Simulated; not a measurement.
# Carrier properties of BeSe under load (space group I-4m2)

Here is the system:

```
CELL_PARAMETERS angstrom
      0.00000     2.59566     2.53088
      2.59566     0.00000     2.53088
      2.59566     2.59566     0.00000
ATOMIC_POSITIONS crystal
  Be 0.00000 0.00000 0.00000
  Se 0.25000 0.25000 0.25000
```

The numbers are results of r2SCAN with spin-orbit coupling, rigid bands (plane waves, PAW), not measurements. Condition of this run: uniaxial stress zz = 2 GPa (compression positive) (the target of the relaxation). Cell: cell and atoms relaxed with r2SCAN, then loaded as said.

```
Property                                                                                                                                                          Result
---------------------------------------------------------------------------------------------------------------------------------------  -------------------------------
band gap                                                                                                                                                         2.80 eV
electron conductivity mass (300 K, dilute)                                                                                               0.28 (x), 0.28 (y), 0.83 (z) mₑ
hole conductivity mass (300 K, dilute)                                                                                                   0.59 (x), 0.59 (y), 0.49 (z) mₑ
effective density of states N_c (300 K)                                                                                                                      6.5e18 cm⁻³
effective density of states N_v (300 K)                                                                                                                      9.1e18 cm⁻³
density-of-states mass, electrons                                                                                                                                0.41 mₑ
density-of-states mass, holes                                                                                                                                    0.51 mₑ
Seebeck coefficient, n-type 1e19 cm⁻³, 300 K                                                                                                                   -190 μV/K
best n-type power factor at 300 K for τ = 10 fs (best axis; densities from 1e16 to 1e21 cm⁻³ tried, whether or not they can be reached)      7.0 μW/(cm·K²) at 3e20 cm⁻³
Seebeck coefficient, p-type 1e19 cm⁻³, 300 K                                                                                                                    243 μV/K
best p-type power factor at 300 K for τ = 10 fs (best axis; densities from 1e16 to 1e21 cm⁻³ tried, whether or not they can be reached)      7.6 μW/(cm·K²) at 3e20 cm⁻³
```

Rigid bands; masses and Seebeck coefficients take one relaxation time τ for all states and one kind of carrier; polarons and phonon drag are left out.
